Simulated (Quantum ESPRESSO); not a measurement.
# Quick settings and what they miss: AlCr2C (P1, 8 atoms in the cell)

Self-consistent single point.

```yaml
crystal:
  lattice:
    - [2.82510, 0.00000, 0.00000]
    - [-1.41255, 2.44661, 0.00000]
    - [0.00000, 0.00000, 12.60137]
  atoms:
    - { symbol: Al, position: [0.65699, 0.32871, 0.25202] }
    - { symbol: Al, position: [0.31535, 0.63085, 0.75309] }
    - { symbol: Cr, position: [0.32547, 0.66433, 0.41688] }
    - { symbol: Cr, position: [0.65831, 0.31518, 0.58591] }
    - { symbol: Cr, position: [0.66238, 0.34275, 0.91615] }
    - { symbol: Cr, position: [0.33582, 0.68089, 0.08160] }
    - { symbol: C, position: [0.03049, 0.02127, 0.50012] }
    - { symbol: C, position: [0.01518, 0.01602, 0.99423] }
```

Method: LDA (PZ), GBRV 1.5 ultrasoft (LDA) pseudopotentials (plane waves; Quantum ESPRESSO 7.5).

Base settings: ecutwfc = 50 Ry; ecutrho = 400 Ry; occupations = smearing; smearing = fermi-dirac; degauss = 0.0036749 Ry; potentials = {Al: al_lda_v1.uspp.F.UPF, Cr: cr_lda_v1.5.uspp.F.UPF, C: c_lda_v1.2.uspp.F.UPF}; K_POINTS = automatic 7 7 2 0 0 0; conv_thr = 1e-10 Ry; mixing_beta = 0.5.

Tight run (finer mesh or higher cutoff; not a proven limit): ecutwfc: 50 Ry → 70 Ry; ecutrho: 400 Ry → 560 Ry; conv_thr: 1e-10 Ry → 7.3e-11 Ry; K_POINTS: automatic 7 7 2 0 0 0 → automatic 10 10 3 0 0 0. It gave Fermi level (on the code's own zero) 14.83 eV; pressure -5.85 GPa; largest force (vector length) 1.777 eV/Å.

Quick runs, as changes from the base:
- A: ecutwfc: 50 Ry → 30 Ry; ecutrho: 400 Ry → 240 Ry; degauss: 0.0036749 Ry → 0.0147 Ry; K_POINTS: automatic 7 7 2 0 0 0 → automatic 6 6 6 1 1 1
- B: ecutwfc: 50 Ry → 40 Ry; ecutrho: 400 Ry → 320 Ry; smearing: fermi-dirac → marzari-vanderbilt; degauss: 0.0036749 Ry → 0.0147 Ry; K_POINTS: automatic 7 7 2 0 0 0 → automatic 2 2 2 0 0 0
- C: ecutwfc: 50 Ry → 30 Ry; ecutrho: 400 Ry → 240 Ry; smearing: fermi-dirac → gaussian; degauss: 0.0036749 Ry → 0.0147 Ry; pseudopotentials: {Al: al_lda_v1.uspp.F.UPF, Cr: cr_lda_v1.5.uspp.F.UPF, C: c_lda_v1.2.uspp.F.UPF} → {Al: al_pbesol_v1.uspp.F.UPF, Cr: cr_pbesol_v1.5.uspp.F.UPF, C: c_pbesol_v1.2.uspp.F.UPF}; K_POINTS: automatic 7 7 2 0 0 0 → automatic 1 1 1 1 1 1 [PBEsol]
- D: K_POINTS: automatic 7 7 2 0 0 0 → automatic 4 4 4 0 0 0
- E: ecutwfc: 50 Ry → 30 Ry; ecutrho: 400 Ry → 240 Ry; K_POINTS: automatic 7 7 2 0 0 0 → automatic 3 3 3 1 1 1

Energies are extrapolated to zero smearing width, which holds to low order in the width alone (under cold and Methfessel-Paxton smearing the free energy itself is taken).

Dashes: energy of C, another energy zero.

† marks runs with another functional, U, potentials or spin treatment: their distance from the tight run is not a convergence error alone.

The count of work is k-points × plane waves × bands × iterations; it is no time. Core times come from one kind of shared machine and are given to one figure; runs under 30 s give none.

The starting cell comes from a database of computed structures (which also holds hypothetical and non-ambient phases and stackings), without a prior relaxation at this level. Its atoms were displaced at random from the sites of space group no. 194. Spin polarisation is off. In the base run, with a pressure of about -6 GPa the cell is away from its equilibrium volume at this level. In the base run, forces exceed 1 eV/Å.

```csv
run,energy less tight (meV/atom),pressure less tight (GPa),largest miss in a force vector (eV/Å),count of work / tight,core time / tight (rough)
A,26.6,-1.92,0.063,0.56,0.5
B,174.5,8.13,1.086,0.022,0.04
C†,–,8.06,3.769,0.0067,0.02
D,3.0,-0.12,0.538,0.15,0.1
E,-12.4,-3.89,0.206,0.072,0.07
```

Among the runs at the tight run's level, the energy misses run from 3.0 to 174.5 meV/atom.
